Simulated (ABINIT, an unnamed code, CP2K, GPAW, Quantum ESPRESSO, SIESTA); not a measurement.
## One structure in several programs: InOF2 (P1, 4 atoms in the cell)

Self-consistent single point, at a second geometry (atoms moved at random). First geometry:

```
InOF2
1.0
    3.19973    -2.64033     0.00000
    3.19973     2.64033     0.00000
   -0.56157     0.00000     3.97874
In O F
1 1 2
Cartesian
  3.19973  -2.60954   0.00000
  2.91894   1.86280   1.98937
  1.89237  -0.97053   0.49428
  3.94551  -0.97053   3.48447
```

Second geometry:
```
InOF2
1.0
    3.19973    -2.64033     0.00000
    3.19973     2.64033     0.00000
   -0.56157     0.00000     3.97874
In O F
1 1 2
Cartesian
  3.25822  -2.63103  -0.01030
  2.91365   1.83925   2.01623
  1.83672  -0.93827   0.47790
  3.94797  -0.95777   3.48428
```

Shared settings, as the unnamed code writes them: kpoints.mp_grid.grid = 4 4 4; scf.occupations.method = fermi_dirac; scf.occupations.width = 0.02 eV. Potentials and cutoffs stand in the table. All runs are without spin polarisation. The cell has an odd number of electrons, so a magnetic state may lie lower; none was tried.

```json
[
 {"code": "CP2K", "model": "PBEsol, GPW, DZVP-MOLOPT-SR-GTH basis, GTH-PBE potentials (GTH_POTENTIALS)", "ΔF from the first geometry (meV/atom)": "21.3", "pressure (GPa)": "-5.03", "largest force (eV/Å)": "–", "cutoff": "grid 550 Ry"},
 {"code": "GPAW", "model": "PBEsol, GPAW PAW datasets PBEsol (made by gpaw-setup)", "ΔF from the first geometry (meV/atom)": "19.6", "pressure (GPa)": "–", "largest force (eV/Å)": "1.027", "cutoff": "900 eV"},
 {"code": "unnamed code", "model": "PBEsol, PAW files made with PBE", "ΔF from the first geometry (meV/atom)": "19.4", "pressure (GPa)": "-7.06", "largest force (eV/Å)": "1.024", "cutoff": "default"},
 {"code": "Quantum ESPRESSO", "model": "PBEsol, GBRV 1.5 ultrasoft (PBESOL) pseudopotentials", "ΔF from the first geometry (meV/atom)": "19.0", "pressure (GPa)": "-7.94", "largest force (eV/Å)": "0.990", "cutoff": "40 Ry"},
 {"code": "ABINIT", "model": "PBEsol, norm-conserving pseudopotentials (PseudoDojo nc-sr-04 PBEsol standard)", "ΔF from the first geometry (meV/atom)": "19.7", "pressure (GPa)": "-6.44", "largest force (eV/Å)": "1.047", "cutoff": "42 Ha"},
 {"code": "SIESTA", "model": "GGA PBEsol, numerical atomic orbitals TZP, PseudoDojo PBEsol standard norm-conserving potentials (rewritten from UPF to PSML)", "ΔF from the first geometry (meV/atom)": "20.2", "pressure (GPa)": "-7.61", "largest force (eV/Å)": "1.093", "cutoff": "grid 300 Ry"}
]
```

Size of the force on each atom (eV/Å): Sizes of forces hide their directions.

```csv
code,In1,O2,F3,F4
GPAW,0.923,0.922,1.027,0.316
unnamed code,0.928,0.900,1.024,0.302
Quantum ESPRESSO,0.887,0.928,0.990,0.332
ABINIT,0.947,0.890,1.047,0.284
SIESTA,1.004,0.839,1.093,0.246
```

A dash marks a value that a program does not give, or that is left out as unsure.

The spread over the programs that give each value: ΔF from the first geometry within 2.3 meV/atom; pressure within 2.91 GPa; largest force within 0.103 eV/Å.

CP2K and SIESTA use small atom-centred bases, whose incompleteness enters pressures, forces and empty levels differently from a plane-wave cutoff. The unnamed code's pressure is given at a fixed set of plane waves, as the other plane-wave codes print theirs; with its correction for the finite basis it is -6.71 GPa (the shift of 0.35 GPa shows how far the cutoff is from converged). The pressure of GPAW is left out: its cutoff lies under the one at which its stress was checked. In the pressure, CP2K (by 2.03) lies more than 1 GPa from the median of the plane-wave programs. In the force vectors, SIESTA (by 0.108) lies more than 0.08 eV/Å from the median of the plane-wave programs.

The shared mesh is coarse (it stands for a supercell whose shortest vector is 16 Å), so the values are not converged in it.

The starting cell comes from a database of computed structures (which also holds hypothetical and non-ambient phases and stackings), without a prior relaxation at this level. Its lattice was rescaled by a random factor within 2.5 % of one. For this run, on top of that: atoms moved at random.

Keys are those of the unnamed code.
